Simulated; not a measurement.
# W: response to strain

The parent structure is W in the bcc (W type) structure (space group Im-3m, No. 229; a = 3.1688 Å; relaxed with 0.1 eV smearing). Axes: x, y, z lie along the cube axes.

Strains are applied to the cell, with its other strains held at zero, and any free atomic positions relax.

All numbers come from r2SCAN (plane waves to 500 eV, PAW, without spin-orbit coupling).

Candidates:
(a) uniaxial strain ε_zz = +1.50 %
(b) uniaxial strain ε_zz = +2.50 %
(c) uniaxial strain ε_zz = +3.00 %
(d) uniaxial strain ε_zz = +2.00 %
(e) uniaxial strain ε_zz = +0.50 %

Notes on the quantities. energy relative to the base: free energy F.

Problem. Estimate the energy of each relative to the base, in meV/atom, and list them from the highest.

Solution. (c) uniaxial strain ε_zz = +3.00 % (+23 meV/atom), (b) uniaxial strain ε_zz = +2.50 % (+16 meV/atom), (d) uniaxial strain ε_zz = +2.00 % (+10 meV/atom), (a) uniaxial strain ε_zz = +1.50 % (+5.9 meV/atom), (e) uniaxial strain ε_zz = +0.50 % (+0.7 meV/atom)

Whether these cells are dynamically stable was not tested. The final runs are not spin-polarised.

The program is a quantum-chemistry and plane-wave code.
